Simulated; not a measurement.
Consider BeTe in the zinc blende structure (space group F-43m, No. 216; a = 5.605 Å).

Now apply this change: every lattice vector is shortened by 1.33 %; the atoms relax in the strained cell.

Levels (PAW, earlier PAW set): PBEsol (420 eV, without spin-orbit coupling); r2SCAN (500 eV, no spin-orbit coupling); HSE06 (420 eV, without spin-orbit coupling); PBEsol+SOC (420 eV, spin-orbit coupling included); HSE06+SOC (420 eV, noncollinear with spin-orbit coupling).

One geometry, relaxed with PBEsol, under each level:

Notes on the quantities. hole mass: degenerate bands, along [100].

The conduction levels are not given at every special point: the HSE06 rows leave out L and the other rows leave out Γ, so this is no change in the order of the valleys.

The valence-band top lists the three highest levels at Γ (Kramers pairs under SOC), from the VBM.

| level | band gap | lowest conduction level above the VBM at special points | valence-band top at Γ | electron mass | hole mass | pressure |
|---|---|---|---|---|---|---|
| PBEsol | 1.73 eV | X 1.73 eV; K 2.55 eV; U 2.55 eV; L 3.19 eV | 0.00, 0.00, 0.00 eV | 1.3 mₑ along k, 0.24 mₑ across (at X) | 0.20, 0.31, 0.31 mₑ (at Γ) | 2.63 GPa |
| r2SCAN | 2.21 eV | X 2.21 eV; K 2.99 eV; U 2.99 eV; L 3.71 eV | – | 1.7 mₑ along k, 0.24 mₑ across (at X) | 0.21, 0.31, 0.31 mₑ (at Γ) | 4.61 GPa |
| HSE06 | 2.51 eV | X 2.51 eV; K 3.34 eV; U 3.34 eV; Γ 4.42 eV | – | – | – | – |
| PBEsol+SOC | 1.43 eV | X 1.43 eV; K 2.23 eV; U 2.23 eV; L 2.90 eV | 0.00, 0.00, -0.97 eV | 1.3 mₑ along k, 0.24 mₑ across (at X) | 0.21, 0.29 mₑ (at Γ) | 2.64 GPa |
| HSE06+SOC | 2.19 eV | X 2.19 eV; K 3.01 eV; U 3.01 eV; Γ 4.05 eV | 0.00, 0.00, -1.03 eV | – | – | – |

Single points use the geometry relaxed with PBEsol. Their cutoffs differ, which shifts pressures a little. HSE06 was sampled on its mesh, a few special points and the semilocal edge points, so its gap is an upper bound. Differences between runs with and without spin-orbit coupling are approximate. With Te present, leaving out spin-orbit coupling can change the band edges. Masses are band curvatures over ±0.01 Å⁻¹ around the edge. Along k means along the line from Γ to the band edge. No phonon test of stability was made.
